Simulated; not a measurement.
```
CELL_PARAMETERS angstrom
      6.47644     0.00000     0.00000
      0.00000     5.58784    -0.00057
      0.00000    -0.00053     5.25946
ATOMIC_POSITIONS crystal
  Ga 0.00000 0.33309 0.98288
  Ga 0.50000 0.33822 0.00123
  Ga 0.25238 0.83118 0.00325
  Ga 0.74762 0.83118 0.00325
  Ga 0.26181 0.15690 0.50156
  Ga 0.73819 0.15690 0.50156
  Zn 0.50000 0.66568 0.50297
  Ga 0.00000 0.68386 0.50360
  O  0.00000 0.33787 0.37336
  N  0.50000 0.32186 0.37224
  N  0.24083 0.83727 0.37308
  N  0.75917 0.83727 0.37308
  N  0.24884 0.16760 0.87503
  N  0.75116 0.16760 0.87503
  N  0.50000 0.66835 0.88970
  N  0.00000 0.66517 0.87617
```

The mixing enthalpy is taken against the end members in the wurtzite type, relaxed in the same cell and mesh.

The numbers are results of PBE (plane waves to 420 eV, PAW), not measurements. Scalar-relativistic, without spin–orbit coupling; PBE gaps are too small against experiment. Its k-point mesh 3×4×4, Fermi–Dirac width 0.01 eV.

Question: Give the composition and order of this alloy cell, and its volume, bond lengths, mixing enthalpy and gap.

Answer: A 16-atom cell of (Ga,Zn)(N,O) started in the wurtzite structure, site fractions Ga 0.875, Zn 0.125, N 0.875, O 0.125, short-range order -0.14 in the first shell of the mixed sites (0 is random, a negative value favours unlike neighbours), space group Pm at the end.
```
Property                                                                                           Value
----------------------------------------------------------  --------------------------------------------
volume per atom                                                                                 11.90 Å³
Ga–N bonds                                                  1.952 Å on average, from 1.908 to 1.999 (24)
Ga–O bonds                                                   2.069 Å on average, from 2.051 to 2.086 (4)
N–Zn bonds                                                   2.044 Å on average, from 2.034 to 2.050 (4)
mixing enthalpy per site of the first mixed sublattice                                            87 meV
departure of the mean lattice parameter from Vegard's line                                        +0.2 %
PBE gap over the mesh and listed points off it                                                   1.10 eV
```
